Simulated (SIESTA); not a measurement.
A self-consistent single point of RbMg₆Ni (Amm2, 8 atoms in the cell) with SIESTA.

Level of theory: GGA PBEsol, numerical atomic orbitals TZP, PseudoDojo PBEsol standard norm-conserving potentials (rewritten from UPF to PSML) (SIESTA).

```
CELL_PARAMETERS angstrom
      4.48915     0.00000     0.00000
      0.00000     3.17135     7.50030
      0.00000    -3.17135     7.50030
ATOMIC_POSITIONS crystal
  Rb 0.00000 0.21146 0.21146
  Mg 0.50000 0.78371 0.29873
  Mg 0.50000 0.29873 0.78371
  Mg 0.50000 0.82105 0.82105
  Mg 0.00000 0.65155 0.17447
  Mg 0.00000 0.17447 0.65155
  Mg 0.00000 0.65701 0.65701
  Ni 0.50000 0.40204 0.40204
```

Reference input (self-consistent single point, DFT, GGA PBEsol, numerical atomic orbitals TZP, PseudoDojo PBEsol standard norm-conserving potentials (rewritten from UPF to PSML)): XC.functional = GGA; XC.authors = PBEsol; potentials = PseudoDojo PBEsol standard; PAO.BasisSize = TZP; PAO.EnergyShift = 0.01 Ry; MeshCutoff = 350 Ry; kgrid.MonkhorstPack = 5 4 4; OccupationFunction = FD; ElectronicTemperature = 0.1 eV; MaxSCFIterations = 150; SCF.Mixer.Method = Pulay; SCF.Mixer.Weight = 0.25. This run's input differs from it in these lines:

```diff
@@ -33,3 +33,3 @@
 PAO.EnergyShift              0.01 Ry
-MeshCutoff                   350 Ry
+MeshCutoff                   700 Ry
 %block kgrid.MonkhorstPack
```

Output (repeated stretches shortened):

```
        iscf     Eharris(eV)        E_KS(eV)     FreeEng(eV)     dDmax    Ef(eV) dHmax(eV)
   scf:    1   -14861.037862   -14936.602174   -14936.849711  2.841092 -2.655003 42.550813
   scf:    2   -14796.570799   -14930.127729   -14930.270168  1.764403 -3.493365 48.721294
   scf:    3   -14977.282175   -14957.133146   -14957.259429  0.562117 -3.302382 25.966272
   scf:    4   -14971.229343   -14969.107452   -14969.251684  0.636217 -3.146192  1.912147
   scf:    5   -14824.471154   -14921.084645   -14921.379164  0.938377 -2.663177 49.816688
   [... 10 lines left out ...]
   scf:   16   -14969.232011   -14969.231988   -14969.381547  0.000188 -3.198454  0.006226
   scf:   17   -14969.231955   -14969.231972   -14969.381548  0.000125 -3.198406  0.001454
   scf:   18   -14969.231978   -14969.231975   -14969.381548  0.000025 -3.198424  0.000015
   scf:   19   -14969.231976   -14969.231975   -14969.381548  0.000001 -3.198424  0.000010
SCF Convergence by DM+H criterion
max |DM_out - DM_in|         :     0.0000012858
max |H_out - H_in|      (eV) :     0.0000096023
SCF cycle converged after 19 iterations

Using DM_out to compute the final energy and forces

siesta: E_KS(eV) =           -14969.2320

siesta: E_KS - E_eggbox =    -14969.2320

siesta: Atomic forces (eV/Ang):
     1   -0.000000   -0.000000   -0.053580
     2    0.000000    0.279674    0.266897
     3    0.000000   -0.279674    0.266897
     4    0.000000   -0.000000   -0.005178
     5    0.000000    0.082997    0.076708
     6    0.000000   -0.082997    0.076708
     7    0.000000    0.000000   -0.183562
     8   -0.000000    0.000000   -0.445228
   Tot    0.000000    0.000000   -0.000337
   Max    0.445228
   Res    0.152653    sqrt( Sum f_i^2 / 3N )
   Max    0.445228    constrained

   [... lines left out ...]
siesta: FreeEng =    -14969.381548
   [... lines left out ...]
siesta:    -0.000771   -0.000000   -0.000000
siesta:    -0.000000    0.005769   -0.000000
siesta:    -0.000000   -0.000000   -0.001802

siesta: Cell volume =        213.558672 Ang**3

siesta: Pressure (static):
siesta:                Solid            Molecule  Units
siesta:          -0.00001160         -0.00004000  Ry/Bohr**3
siesta:          -0.00106536         -0.00367229  eV/Ang**3
siesta:          -1.70689631         -5.88365028  kBar
```

The run converged in 19 iterations. Against the reference run the free energy rises by 3.1 meV/atom, the pressure moves little (-0.13 to -0.17 GPa) and the largest force moves little (0.449 to 0.445 eV/Å).

The starting cell comes from a database of computed structures (which also holds hypothetical and non-ambient phases and stackings), without a prior relaxation at this level. Spin polarisation is off. Values carry the incompleteness of an atom-centred basis.

Cost on one core of a shared machine: roughly 3 min.
